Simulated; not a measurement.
The starting structures come from a database of crystals and need not be the phases stable at ambient conditions.

By PBEsol, the system below comes out a metal.

Without scattering a metal conducts by its projected Fermi surface.

Here is the system:

```
CELL_PARAMETERS angstrom
      3.92517     0.00000     0.00000
     -1.96259     3.39930     0.00000
      0.00000     0.00000     5.01505
ATOMIC_POSITIONS crystal
  Co 0.66667 0.33333 0.25000
  Co 0.33333 0.66667 0.75000
  Co 0.00000 0.00000 0.50000
  Co 0.00000 0.00000 0.00000
  Ge 0.33333 0.66667 0.25000
  Ge 0.66667 0.33333 0.75000
```

Space group of this cell: P6_3/mmc. The cell is strained (lengths across the current scaled by 0.98, ions clamped); by PBEsol its mean pressure is -0.6 GPa.

Signs of the converged moments (0: under 0.4 μB), in the order of the atoms: 0 0 0 0 0 0.

The current flows along the normal of the first two printed cell vectors, the (001) (indices of the unstrained crystal) plane of the conventional cell. No spin-orbit coupling; the value is a mean over 0.1 eV about the Fermi level. The run is spin-polarised; it started from ferromagnetic moments on Co, which vanished, so the value is for a non-magnetic state. Other magnetic orders were not tried.

Q: State the ballistic conductance per area according to PBEsol.

A: 0.76 × 10¹⁵ S/m² for both spins.
